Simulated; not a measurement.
Start of a relaxation of Al0.5Ga0.5N (wurtzite type, (0001) cell of 16 atoms) strained to AlN (held in plane at the lattice of AlN; the alloy is one fixed pattern in a 16-atom cell, repeated, and so ordered):

```xyz
16
Lattice="6.2604 0.0000 0.0000 -3.1302 5.4217 0.0000 0.0000 0.0000 5.1793" Properties=species:S:1:pos:R:3 pbc="T T T"
Ga     0.0000     1.8072     0.0000
Al    -1.5651     4.5180     0.0000
Al     3.1302     1.8072     0.0000
Al     1.5651     4.5180     0.0000
N      0.0000     1.8072     1.9474
N     -1.5651     4.5180     1.9474
N      3.1302     1.8072     1.9474
N      1.5651     4.5180     1.9474
Ga     1.5651     0.9036     2.5896
Al     0.0000     3.6144     2.5896
Ga     4.6953     0.9036     2.5896
Ga     3.1302     3.6144     2.5896
N      1.5651     0.9036     4.5371
N      0.0000     3.6144     4.5371
N      4.6953     0.9036     4.5371
N      3.1302     3.6144     4.5371
```

These are PBE (plane waves to 420 eV, PAW) values and carry that method's errors. Spin–orbit coupling is left out. Its k-point mesh 6×6×6, Fermi–Dirac width 0.01 eV.

Held fixed: cell quantities a, b, angles; free forces relaxed under 0.015 eV/Å.

Q: What does it relax into, and how much energy is released?

A: The energy falls by 0.239 eV, and the end has space group Cm, which the start had and the run cannot lower.

```xyz
16
Lattice="6.2604 0.0000 0.0000 -3.1302 5.4217 0.0000 0.0000 0.0000 5.1739" Properties=species:S:1:pos:R:3 pbc="T T T"
Ga     0.0000     1.8182     0.0054
Al    -1.5585     4.5120    -0.0029
Al     3.1302     1.8106    -0.0021
Al     1.5585     4.5120    -0.0029
N      0.0000     1.8481     1.9748
N     -1.5303     4.4942     1.9074
N      3.1302     1.8100     1.8961
N      1.5303     4.4942     1.9074
Ga     1.5721     0.8958     2.5940
Al     0.0000     3.6254     2.5887
Ga     4.6883     0.8958     2.5940
Ga     3.1302     3.6170     2.5930
N      1.5995     0.8819     4.5646
N      0.0000     3.6593     4.4994
N      4.6609     0.8819     4.5646
N      3.1302     3.6170     4.5771
```
